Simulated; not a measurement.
Here is the system:

```yaml
crystal:
  lattice:
    - [3.72430, 0.00000, 0.00000]
    - [-1.86215, 3.15682, 0.00226]
    - [0.00000, 0.00425, 5.93228]
  atoms:
    - { symbol: Sn, position: [0.00000, 0.00000, 0.00000] }
    - { symbol: S, position: [0.33319, 0.66639, 0.24549] }
    - { symbol: S, position: [0.66681, 0.33361, 0.75451] }
```

No spin polarisation.

Level of theory: r2SCAN+rVV10, PAW, cutoff 500 eV, without spin-orbit coupling. Settings: 10×10×6 k-points, 0.05 eV Fermi–Dirac smearing.

**Question.** What is the computed band gap?

**Answer.** 1.58 eV.

**Question.** Predict the gap character.

**Answer.** Indirect, Γ–C (20 % along) → k = (0, -1/2, 1/3) in the run's primitive reciprocal basis.

**Question.** Predict the electron mass.

**Answer.** 0.25 mₑ along x, 0.75 mₑ along y, 1.1 mₑ along z (off the special points).

**Question.** Estimate the space group.

**Answer.** C2/m (No. 12).

Load acts through the strain it causes; cell and atoms are relaxed under it. Effective masses come from finite differences of ±0.01 Å⁻¹. Beyond what the load breaks, stability against distortions was not tested. The cell was made from SnS₂ in the CdI2 type structure (space group P-3m1, No. 164; layered, stacked along the Cartesian z axis) by this change: uniaxial stress, 2 GPa tension along x.
